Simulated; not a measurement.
# (Ga,In)As alloys, zinc blende start, 64-atom cells

Cells and atoms relaxed. Order is of the mixed sites (0 random, negative unlike neighbours favoured); cells of high symmetry are ordered arrangements. Sheared cells and those that changed their type are left out. Enthalpies are against end members in the zinc blende type.

These are PBE (plane waves to 420 eV, PAW) values and carry that method's errors. Scalar-relativistic, without spin–orbit coupling; PBE gaps are too small against experiment: here PBE all but closes the gap, though these alloys are semiconductors. Differences of 0.01 eV between the rows are no trend, since the disorder in one finite cell splits levels by as much.

```tsv
site fractions	space group	order in the first shell	volume (Å³/atom)	mixing enthalpy (meV a site of the first mixed sublattice)	PBE gap (eV)
Ga 0.500, In 0.500	P1	0.00	26.55	36	0.01
Ga 0.750, In 0.250	P1	-0.06	25.09	23	0.00
Ga 0.875, In 0.125	P1	0.00	24.40	15	0.01
```
